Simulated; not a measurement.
## CrAuO2, response to strain

Base system: CrAuO2 (space group R-3m, No. 166; a = 2.985 Å, c = 18.274 Å (hexagonal axes); ferromagnetic; a model cell, its experimental status unchecked). Axes: x lies along a and z along c of the hexagonal cell.

Strains are applied to the cell and any free atomic positions relax; under biaxial strain the out-of-plane vector relaxes too; under stress the whole cell relaxes.

Calculations: PBEsol, no SOC.

Notes on the quantities. energy relative to the base: free energy F.

```csv
case,gap character,energy relative to the base,band gap,smallest direct gap,volume per atom
base,"indirect, k = (0, 0.385, -0.385) in the run's primitive reciprocal basis → Γ",0 meV/atom,0.46 eV,1.14 eV,11.75 Å³
"biaxial strain −4.69 %, plane normal [001], relaxed out of plane",–,+45 meV/atom,zero,–,11.16 Å³
"biaxial strain +1.33 %, plane normal [001], relaxed out of plane",___,+3.3 meV/atom,0.70 eV,1.21 eV,11.95 Å³
"biaxial strain +1.63 %, plane normal [001], relaxed out of plane","indirect, S₂–F (38 % along) → F–Γ (25 % along)",+4.9 meV/atom,0.71 eV,1.22 eV,12.00 Å³
"biaxial strain +4.07 %, plane normal [001], relaxed out of plane","indirect, S₂–F (38 % along) → F–Γ (25 % along)",+29 meV/atom,0.70 eV,1.26 eV,12.38 Å³
isotropic strain +1.98 %,"indirect, k = (0, 0.385, -0.385) in the run's primitive reciprocal basis → Γ",+23 meV/atom,0.42 eV,1.02 eV,12.46 Å³
uniaxial strain ε_xx = −1.25 %,"indirect, k = (0, 0.385, -0.385) in the run's primitive reciprocal basis → Γ",+1.6 meV/atom,0.39 eV,1.08 eV,11.60 Å³
uniaxial strain ε_zz = +0.36 %,"indirect, k = (0, 0.385, -0.385) in the run's primitive reciprocal basis → Γ",+0.2 meV/atom,0.42 eV,1.11 eV,11.79 Å³
"uniaxial stress, 0.5 GPa tension along z","indirect, k = (0, 0.385, -0.385) in the run's primitive reciprocal basis → Γ",0.0 meV/atom,0.44 eV,1.12 eV,11.75 Å³
"uniaxial stress, 0.5 GPa tension along x","indirect, k = (0.385, -0.385, 0) in the run's primitive reciprocal basis → Γ",0.0 meV/atom,___,1.14 eV,11.76 Å³
```

Task: What belongs in the blanks?

Result: 
- biaxial strain +1.33 %, plane normal [001], relaxed out of plane, gap character: indirect, S₂–F (38 % along) → Γ
- uniaxial stress, 0.5 GPa tension along x, band gap: 0.47 eV

A case with no gap was solved on a k-mesh chosen for an insulator, which is coarse for it. Spin-orbit coupling, missing from the scalar runs, can matter with Au. Stability under load was not tested beyond the relaxation. No Hubbard U is applied and the magnetic state is the run's own (CrAuO2 ferromagnetic); small cells can't hold the antiferromagnetic order that many such compounds have, so gaps and moments can be off. A gap here joins edges of opposite spin (a spin-flip gap). Labels are those of the standard path for the cell's own space group.
